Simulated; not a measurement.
The reference is AlAs in the zinc blende structure (space group F-43m, No. 216; a = 5.677 Å).

Perturbation: a fraction x = 0.333 of the Al sites is given to Ga, ordered in a cell of 6 atoms (starting symmetry P3m1) and fully relaxed.

The other end (x = 1) is GaAs in the zinc blende structure (space group F-43m, No. 216): 22.73 Å³/atom, gap 0.97 eV.

Levels (PAW, earlier PAW set): r2SCAN (500 eV, scalar-relativistic without spin-orbit coupling); HSE06 (420 eV, no spin-orbit coupling).

The geometry is relaxed with r2SCAN.

- r2SCAN band gap: 1.61 eV

With HSE06 at the same geometry, the band gap grows by 0.38 eV, from 1.61 eV to 1.99 eV.

Single points use the geometry relaxed with r2SCAN. These are small ordered cells, not random alloys; other orderings at the same x differ. Stability against distortions was not tested.
